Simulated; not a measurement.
**SnS (Cmcm, No. 63, 4 atoms in the cell; start COD 9008295; cell measured at 905 K)**

Calculation: r²SCAN (plane waves, PAW).

Run with plane-wave cutoff 560 eV, 10×10×8 k mesh (along the axes of the cell as run), Fermi–Dirac smearing 0.01 eV, scalar-relativistic PAW data made under PBE.

Cell (relaxed at this level):

```cif
data_S4Sn4
_chemical_formula_sum 'Sn4 S4'
_space_group_name_H-M_alt 'Cmcm'
_space_group_IT_number 63
_space_group_name_Hall '-C 2c 2'
_cell_length_a 4.08584
_cell_length_b 11.81781
_cell_length_c 4.08898
_cell_angle_alpha 90.000
_cell_angle_beta 90.000
_cell_angle_gamma 90.000
loop_
_atom_site_label
_atom_site_type_symbol
_atom_site_symmetry_multiplicity
_atom_site_Wyckoff_symbol
_atom_site_fract_x
_atom_site_fract_y
_atom_site_fract_z
_atom_site_occupancy
Sn1 Sn 4 c 0.00000 0.12786 0.25000 1
S1 S 4 c 0.00000 0.34537 0.25000 1
```
(The calculation used a cell of 4 atoms; values per cell refer to that cell.)

For SnS (Cmcm, No. 63, 4 atoms in the cell; start COD 9008295; cell measured at 905 K), the band gap is 0.47 eV. The smallest direct gap on the k points sampled comes out as 1.31 eV and the Γ–Γ gap is 4.49 eV.

Note: the cell has widely spaced layers and the level no dispersion term, so their spacing and the moduli can rest on weak binding.

Spin–orbit coupling is not included.

Cost on a shared machine: around 70 core-seconds (rough).
